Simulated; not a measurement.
A calculation on Ge (P6₃/mmc, No. 194, 4 atoms in the cell; start mp-1007760; another form than the element's usual one) returned lattice constant a 4.013 Å, lattice parameter c 6.628 Å, cohesive energy 4.00 eV/atom.

Q: Which level of theory produced these numbers?
A) PBE
B) PBE-D3(BJ)
C) r²SCAN+rVV10
D) PBE0

A: B, PBE-D3(BJ)

The others give: r²SCAN+rVV10 3.980 Å, 6.579 Å, 4.05 eV/atom; PBE0 4.000 Å, 6.601 Å, 3.70 eV/atom; PBE 4.057 Å, 6.696 Å, 3.71 eV/atom.

Unless a cell is named, each level is at its own relaxed cell (PBE 23.86, PBE-D3(BJ) 23.11, PBE0 22.86, r²SCAN+rVV10 22.57 Å³/atom).

Caveats: the relaxation could not lower the start's symmetry, so the cell can be a saddle point above a distorted one (r²SCAN+rVV10, PBE0, PBE, PBE-D3(BJ)). The program's density-functional and Hartree–Fock values are scalar-relativistic unless marked +SOC, with PAW data made under PBE.

A start named mp-… is a Materials Project structure, which need not be a measured phase.
